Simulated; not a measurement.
PbTe (Pnma, No. 62, 8 atoms in the cell; start mp-685022; high-pressure phase, here relaxed at zero pressure, so the gaps are not those of the compressed phase): band gap by level of theory

No measured value is used here.

```tsv
level (code)	value (eV)	cell (Å³/atom)
r²SCAN	1.11	34.96
HSE06	1.22	34.96
PBE0	1.77	34.96
```

Computed values are for a static lattice. Levels without +SOC have no spin–orbit coupling; where heavier elements are present it shifts gaps, mostly down, and can invert bands.  r²SCAN, HSE06, PBE0: the gap is read on the k mesh or supercell of the run alone and can be too large. r²SCAN: the relaxation could not lower the start's symmetry, so the cell can be a saddle point above a distorted one. Values are at the r²SCAN cell; r²SCAN at the level's own equilibrium cell. K meshes differ between the levels. The program's density-functional and Hartree–Fock values are scalar-relativistic unless marked +SOC, with PAW data made under PBE.

A start named mp-… is a Materials Project structure, which need not be a measured phase.

The program is a quantum-chemistry and plane-wave code.
